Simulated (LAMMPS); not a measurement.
One boundary with several potentials: a twist boundary about [110] in Al (fcc), boundary plane (110), in-plane axes [1-14] of one grain along [-114] of the other, Σ9.

Potentials compared:
- EAM-type AlFe_mm.eam.fs: classical force field (static), pair style eam/fs, file AlFe_mm.eam.fs (LAMMPS); Mendelev, Srolovitz, Ackland and Han, J Mater Res 20, 208-218 (2005)
- EAM-type Al_mm.eam.fs: classical force field (static), pair style eam/fs, file Al_mm.eam.fs (LAMMPS)
- EAM-type NiAlH_jea.eam.alloy: classical force field (static), pair style eam/alloy, file NiAlH_jea.eam.alloy (LAMMPS); Moody and Baskes, Modell Sim Mater Sci Eng, 3, 289-307 (1995)

```json
[
 {"potential": "EAM-type AlFe_mm.eam.fs", "energy": "0.546 J/m²", "excess volume": "0.46 Å", "lattice constant": "4.033 Å"},
 {"potential": "EAM-type Al_mm.eam.fs", "energy": "0.570 J/m²", "excess volume": "0.37 Å", "lattice constant": "4.045 Å"},
 {"potential": "EAM-type NiAlH_jea.eam.alloy", "energy": "0.250 J/m²", "excess volume": "0.60 Å", "lattice constant": "4.050 Å"}
]
```

Caution: the potential EAM-type AlFe_mm.eam.fs is made for dilute Fe in Al.

Caution (rows EAM-type AlFe_mm.eam.fs; EAM-type NiAlH_jea.eam.alloy): the lowest energy was reached by under three starts, so a lower structure may have been missed.

Caution: the potential EAM-type NiAlH_jea.eam.alloy is made for Ni, Ni3Al and hydrogen in them.
